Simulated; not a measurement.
Cell and atoms of amorphous Si21O42 on fcc Ir (111): The frame is taken from a snapshot of dynamics held at 300 K (mean kinetic temperature of the stretch 337 K), run with the CHGNet potential and a short-range wall. O atoms were pushed apart under 1.9 Å during the dynamics, to hinder bonds among them. The film was packed at a set density and make-up, and crystal atoms are held in the hot stages. The stretch lasted under a few ps.

```yaml
crystal:
  lattice:
    - [8.21159, 0.00000, 0.00000]
    - [0.00000, 9.48193, 0.00000]
    - [0.00000, 0.00000, 21.22971]
  atoms:
    - { symbol: Ir, position: [0.98240, 0.15763, 0.01846] }
    - { symbol: Ir, position: [0.16828, 0.41410, 0.01498] }
    - { symbol: Ir, position: [0.02031, 0.66840, 0.02050] }
    - { symbol: Ir, position: [0.17776, 0.91390, 0.01229] }
    - { symbol: Ir, position: [0.33559, 0.16374, 0.01164] }
    - { symbol: Ir, position: [0.48738, 0.41325, 0.01871] }
    - { symbol: Ir, position: [0.35023, 0.66096, 0.01415] }
    - { symbol: Ir, position: [0.49265, 0.91807, 0.01401] }
    - { symbol: Ir, position: [0.66412, 0.16155, 0.01175] }
    - { symbol: Ir, position: [0.83957, 0.42305, 0.01998] }
    - { symbol: Ir, position: [0.66909, 0.66254, 0.00905] }
    - { symbol: Ir, position: [0.82970, 0.91129, 0.01755] }
    - { symbol: Ir, position: [0.16667, 0.08334, 0.11940] }
    - { symbol: Ir, position: [0.00000, 0.33333, 0.11940] }
    - { symbol: Ir, position: [0.16667, 0.58333, 0.11940] }
    - { symbol: Ir, position: [0.00000, 0.83333, 0.11940] }
    - { symbol: Ir, position: [0.50000, 0.08334, 0.11940] }
    - { symbol: Ir, position: [0.33333, 0.33333, 0.11940] }
    - { symbol: Ir, position: [0.50000, 0.58333, 0.11940] }
    - { symbol: Ir, position: [0.33333, 0.83333, 0.11940] }
    - { symbol: Ir, position: [0.83333, 0.08334, 0.11940] }
    - { symbol: Ir, position: [0.66667, 0.33333, 0.11940] }
    - { symbol: Ir, position: [0.83333, 0.58333, 0.11940] }
    - { symbol: Ir, position: [0.66667, 0.83333, 0.11940] }
    - { symbol: Ir, position: [0.00000, 0.00000, 0.22468] }
    - { symbol: Ir, position: [0.16667, 0.25000, 0.22468] }
    - { symbol: Ir, position: [0.00000, 0.50000, 0.22468] }
    - { symbol: Ir, position: [0.16667, 0.74999, 0.22468] }
    - { symbol: Ir, position: [0.33333, 0.00000, 0.22468] }
    - { symbol: Ir, position: [0.50000, 0.25000, 0.22468] }
    - { symbol: Ir, position: [0.33333, 0.50000, 0.22468] }
    - { symbol: Ir, position: [0.50000, 0.74999, 0.22468] }
    - { symbol: Ir, position: [0.66667, 0.00000, 0.22468] }
    - { symbol: Ir, position: [0.83333, 0.25000, 0.22468] }
    - { symbol: Ir, position: [0.66667, 0.50000, 0.22468] }
    - { symbol: Ir, position: [0.83333, 0.74999, 0.22468] }
    - { symbol: Ir, position: [0.00427, 0.16996, 0.33346] }
    - { symbol: Ir, position: [0.14228, 0.41786, 0.33229] }
    - { symbol: Ir, position: [0.99204, 0.68776, 0.33646] }
    - { symbol: Ir, position: [0.15643, 0.92895, 0.32974] }
    - { symbol: Ir, position: [0.32287, 0.18295, 0.32604] }
    - { symbol: Ir, position: [0.48881, 0.41389, 0.32668] }
    - { symbol: Ir, position: [0.30241, 0.65407, 0.33411] }
    - { symbol: Ir, position: [0.46961, 0.91026, 0.32873] }
    - { symbol: Ir, position: [0.67842, 0.16316, 0.32185] }
    - { symbol: Ir, position: [0.81532, 0.42412, 0.32579] }
    - { symbol: Ir, position: [0.65828, 0.66409, 0.32603] }
    - { symbol: Ir, position: [0.81608, 0.91479, 0.33325] }
    - { symbol: Si, position: [0.97951, 0.41053, 0.91943] }
    - { symbol: Si, position: [0.07655, 0.26800, 0.64293] }
    - { symbol: Si, position: [0.88257, 0.08291, 0.56342] }
    - { symbol: Si, position: [0.67572, 0.17126, 0.77953] }
    - { symbol: Si, position: [0.71587, 0.62456, 0.51346] }
    - { symbol: Si, position: [0.85977, 0.44158, 0.72774] }
    - { symbol: Si, position: [0.40242, 0.79456, 0.50365] }
    - { symbol: Si, position: [0.11319, 0.87883, 0.85598] }
    - { symbol: Si, position: [0.03928, 0.77910, 0.52669] }
    - { symbol: Si, position: [0.86447, 0.71443, 0.92572] }
    - { symbol: Si, position: [0.49526, 0.40007, 0.48762] }
    - { symbol: Si, position: [0.59573, 0.14206, 0.64623] }
    - { symbol: Si, position: [0.31184, 0.47709, 0.88181] }
    - { symbol: Si, position: [0.44819, 0.86461, 0.63706] }
    - { symbol: Si, position: [0.15543, 0.58626, 0.77927] }
    - { symbol: Si, position: [0.12336, 0.76564, 0.66753] }
    - { symbol: Si, position: [0.42218, 0.41499, 0.61921] }
    - { symbol: Si, position: [0.62313, 0.27526, 0.91403] }
    - { symbol: Si, position: [0.63387, 0.63437, 0.66062] }
    - { symbol: Si, position: [0.56335, 0.09551, 0.48157] }
    - { symbol: Si, position: [0.00156, 0.01734, 0.74015] }
    - { symbol: O, position: [0.68298, 0.45014, 0.49212] }
    - { symbol: O, position: [0.60042, 0.80112, 0.67298] }
    - { symbol: O, position: [0.21109, 0.76285, 0.48162] }
    - { symbol: O, position: [0.15569, 0.61321, 0.70161] }
    - { symbol: O, position: [0.54908, 0.12759, 0.72269] }
    - { symbol: O, position: [0.89746, 0.68178, 0.49133] }
    - { symbol: O, position: [0.59115, 0.10464, 0.40681] }
    - { symbol: O, position: [0.77570, 0.09113, 0.63274] }
    - { symbol: O, position: [0.83030, 0.06799, 0.77359] }
    - { symbol: O, position: [0.40228, 0.47092, 0.54740] }
    - { symbol: O, position: [0.98073, 0.88055, 0.69649] }
    - { symbol: O, position: [0.48479, 0.39154, 0.89505] }
    - { symbol: O, position: [0.92350, 0.85873, 0.88714] }
    - { symbol: O, position: [0.01488, 0.20380, 0.57458] }
    - { symbol: O, position: [0.73333, 0.33368, 0.76009] }
    - { symbol: O, position: [0.42979, 0.43770, 0.41883] }
    - { symbol: O, position: [0.30835, 0.50132, 0.80570] }
    - { symbol: O, position: [0.48661, 0.02231, 0.61343] }
    - { symbol: O, position: [0.56153, 0.29816, 0.61841] }
    - { symbol: O, position: [0.77461, 0.58775, 0.70833] }
    - { symbol: O, position: [0.22723, 0.92275, 0.91484] }
    - { symbol: O, position: [0.39956, 0.76113, 0.57801] }
    - { symbol: O, position: [0.12545, 0.73869, 0.81078] }
    - { symbol: O, position: [0.97756, 0.93942, 0.53812] }
    - { symbol: O, position: [0.45584, 0.95128, 0.49061] }
    - { symbol: O, position: [0.07941, 0.14539, 0.69795] }
    - { symbol: O, position: [0.15604, 0.36437, 0.88811] }
    - { symbol: O, position: [0.81868, 0.32498, 0.89573] }
    - { symbol: O, position: [0.30495, 0.62962, 0.91637] }
    - { symbol: O, position: [0.93045, 0.37877, 0.66208] }
    - { symbol: O, position: [0.48257, 0.53547, 0.67222] }
    - { symbol: O, position: [0.11308, 0.99638, 0.80166] }
    - { symbol: O, position: [0.70937, 0.61110, 0.58996] }
    - { symbol: O, position: [0.06910, 0.71678, 0.59607] }
    - { symbol: O, position: [0.74894, 0.10453, 0.51083] }
    - { symbol: O, position: [0.29092, 0.84684, 0.68153] }
    - { symbol: O, position: [0.59097, 0.16217, 0.84827] }
    - { symbol: O, position: [0.55628, 0.69789, 0.47781] }
    - { symbol: O, position: [0.95754, 0.58035, 0.89556] }
    - { symbol: O, position: [0.24955, 0.35226, 0.64406] }
    - { symbol: O, position: [0.45863, 0.23291, 0.50230] }
    - { symbol: O, position: [0.00252, 0.47134, 0.78044] }
```

Computed with PBE, scalar-relativistic without spin-orbit coupling (plane waves to 420 eV, PAW). Sampling: a 2×2×1 Γ-centred mesh; Fermi-Dirac width 0.1 eV; no spin polarisation.

**Question.** What static pressure (without the ions' kinetic part) does the frame have on this sampling and cutoff?

**Answer.** 0.03 GPa

**Question.** Which atoms bear the largest forces, and how large is the r.m.s. force component?

**Answer.** Si66 (3.56 eV/Å along [0.33, -0.62, -0.72]), O77 (3.13 eV/Å along [0.83, -0.25, -0.50]), Si63 (3.09 eV/Å along [-0.65, -0.03, -0.76]), Si53 (2.78 eV/Å along [-0.13, -0.99, -0.08]), O100 (2.77 eV/Å along [-0.73, -0.54, -0.42]), O80 (2.65 eV/Å along [0.35, -0.84, -0.42]), Si60 (2.61 eV/Å along [-0.35, 0.15, 0.92]), O70 (2.43 eV/Å along [0.70, 0.71, 0.06]). The r.m.s. component is 0.78 eV/Å.
